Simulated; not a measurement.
System: Zn vacancy in hcp Zn (neutral cell). These are PBE, PAW (plane waves to 420 eV) values and carry that method's errors.

Settings: 36 host sites, the relaxed PBE lattice, a 2×2×2 k-point mesh shifted by half a step along c, smearing 0.10 eV, spin-restricted, no image-charge correction. No zero-point or tunnelling terms. Forms of the defect that were not tried may lie lower.

Barriers: single points on a 4×4×3 k-point mesh shifted by half a step along c at the bands' geometries (they differ from the bands' own by up to 0.12 eV, and are uncertain by about as much).

The step: a nearby Zn atom hops onto the vacant site; the atom moves 2.56 Å along (0.00, -0.97, 0.00) of the unit cell; the moving atom starts with neighbours Zn at 2.58, Zn at 2.62, Zn at 2.65, Zn at 2.67, Zn at 2.71, 2 Zn at 2.79, 2 Zn at 2.90, 2 Zn at 3.00 Å and ends with Zn at 2.58, Zn at 2.62, Zn at 2.65, Zn at 2.67, Zn at 2.71, 2 Zn at 2.79, 2 Zn at 2.90, 2 Zn at 3.00 Å.

Estimate the migration barrier of this step that PBE, PAW returns for this input.

0.39 eV, the same both ways. At the saddle the moving atom has neighbours 2 Zn at 2.42, 2 Zn at 2.70, 3 Zn at 2.96, Zn at 2.97 Å. The saddle point's order was not checked, and it lies on a symmetry element of the cell, where a band can be held.
